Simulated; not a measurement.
## By hand: formation energy of Li3AlOF4 (P1) from the elements

Consider the formation energy of Li3AlOF4 (P1) from the elements. Reaction: Al (fcc) + 3 Li (bcc) + 1/2 O2 (gas) + 2 F2 (gas) → Li3AlOF4 (P1). The sign is products less reactants. The value is per atom of the solid.

Li3AlOF4 (P1), 9 atoms in the cell; this is a structure built by hand that this text hasn't matched to a measured one. Conventional cell: a = 5.047 Å, b = 5.076 Å, c = 5.125 Å, α = 71.61°, β = 71.35°, γ = 71.56°.

Setting: static, neutral cells (PAW) whose structures rest at the PBE+D3(BJ) level. The program runs with its default PAW set. Other levels take these structures. The lattices are those relaxed with PBE+D3(BJ), so at other levels the solids can be strained, which adds to the spread.

Total energies of the cells in eV, at zero smearing width. They compare only within one column; the weights balance every element.

```tsv
cell	atoms	weight	r2SCAN+D4	PBEsol
Li3AlOF4 (P1)	9	+2	-4977.58953	-4908.59388
Al (fcc)	1	−2	-540.53452	-524.54710
Li (bcc)	1	−6	-205.12501	-202.98910
O2 (gas)	2	−1	-1131.96199	-1116.56354
F2 (gas)	2	−4	-1613.70644	-1595.28167
```

r2SCAN+D4: 2 × (-4977.58953) − 2 × (-540.53452) − 6 × (-205.12501) − (-1131.96199) − 4 × (-1613.70644) = -56.572 eV; dividing by 18 atoms gives -3.14 eV/atom.

PBEsol: 2 × (-4908.59388) − 2 × (-524.54710) − 6 × (-202.98910) − (-1116.56354) − 4 × (-1595.28167) = -52.469 eV; dividing by 18 atoms gives -2.91 eV/atom.

What follows from the r2SCAN+D4 value: A formula unit of Li3AlOF4 has 9 atoms, so it forms with -3.1429 × 9 = -28.286 eV, or -2729.2 kJ/mol at 96.485 kJ/mol per eV.
